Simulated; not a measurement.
# A computed series for InP: response to strain and stress

Consider InP in the zinc blende structure (space group F-43m, No. 216; a = 5.9070 Å). Axes: x, y, z lie along the cube axes.

Atoms relax in every strained cell; under biaxial strain the out-of-plane vector relaxes, under stress the whole cell.

All numbers come from r2SCAN (plane waves to 500 eV, PAW, no SOC).

Task: Which space group does the crystal have under each of these strains?
A. tensor shear ε_yz = −0.50 %
B. biaxial strain −1.70 %, plane normal [111]
C. isotropic strain −4.11 %
D. biaxial strain −2.22 %, plane normal [001]

Result: biaxial strain −2.22 %, plane normal [001]: I-4m2 (No. 119); tensor shear ε_yz = −0.50 %: Imm2 (No. 44); isotropic strain −4.11 %: F-43m (No. 216); biaxial strain −1.70 %, plane normal [111]: R3m (No. 160)

Relaxations keep the symmetry of their start, so a distortion to a lower symmetry or another phase is not found. So far from ambient conditions the real material may have changed phase.

The program is an electronic-structure code.
